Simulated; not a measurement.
Start from Lu in the hcp (Mg type) structure (space group P6_3/mmc, No. 194; a = 3.443 Å, c = 5.367 Å; relaxed with 0.1 eV smearing). Axes: x lies along a and z along c of the hexagonal cell.

All numbers come from PBEsol (plane waves to 420 eV, PAW, spin-orbit coupling left out).

Strains are applied to the cell and any free atomic positions relax.

One change was made to it. Results:

The pressure (mean of the normal stresses, compression positive) goes from zero to -1.1 GPa; the energy goes up by 5.0 meV/atom; the shortest interatomic distance goes up by 0.054 Å to 3.394 Å.

Question: Which change produced these results?
A) uniaxial strain ε_zz = +2.50 %
B) uniaxial strain ε_zz = +2.00 %
C) uniaxial strain ε_zz = −0.50 %
D) uniaxial strain ε_zz = −1.50 %

Answer: A, uniaxial strain ε_zz = +2.50 %. For comparison, the energy relative to the base in the other runs: uniaxial strain ε_zz = −1.50 % gives +2.0 meV/atom; uniaxial strain ε_zz = −0.50 % gives +0.2 meV/atom; uniaxial strain ε_zz = +2.00 % gives +3.3 meV/atom.

Whether these cells are dynamically stable was not tested.

The program is a first-principles code.
